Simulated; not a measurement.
The starting structures come from a database of crystals and need not be the phases stable at ambient conditions.

Input:

```xyz
12
Lattice="3.3880 0.0000 0.0000 0.0000 5.6327 0.0000 0.0000 0.0000 6.5892" Properties=species:S:1:pos:R:3 pbc="T T T"
Zr     2.5410     4.2332     0.7144
Zr     0.8470     1.3995     5.8748
Zr     0.8470     4.2159     4.0090
Zr     2.5410     1.4169     2.5802
O      0.8470     5.5089     2.2453
O      2.5410     0.1238     4.3439
O      2.5410     2.9402     5.5400
O      0.8470     2.6926     1.0493
O      0.8470     4.8483     6.0851
O      2.5410     0.7844     0.5041
O      2.5410     3.6008     2.7905
O      0.8470     2.0320     3.7987
```

Space group of this cell: Pnma. The cell is taken as given; by r2SCAN its mean pressure is -9.0 GPa.

All values below come from r2SCAN (plane waves, PAW).

The current runs along the normal of the first two printed vectors; no spin-orbit coupling. Scaled by the factor s: the length along the current (ions clamped). Meshes 10×6×6 and 10×6 across the current in all rows.

```
s     mean pressure (GPa)  slowest mid-gap decay constant κ (1/Å)
----  -------------------  --------------------------------------
0.97                 -0.7                                   0.450
1.00                 -9.0                                   0.431
1.03                -15.7                                       ?
```

Question: Take the slope of the slowest mid-gap decay constant κ against ln s from the two given rows, extrapolate to s = 1.03, and say what the run there gives.

Answer: Slope = (0.450 − 0.431) / ln 0.97 = -0.624 1/Å. The line gives 0.431 + (-0.624) × ln 1.03 = 0.413 1/Å. The run gives 0.412 1/Å, 0.001 1/Å under the line, 3 % of the predicted step.
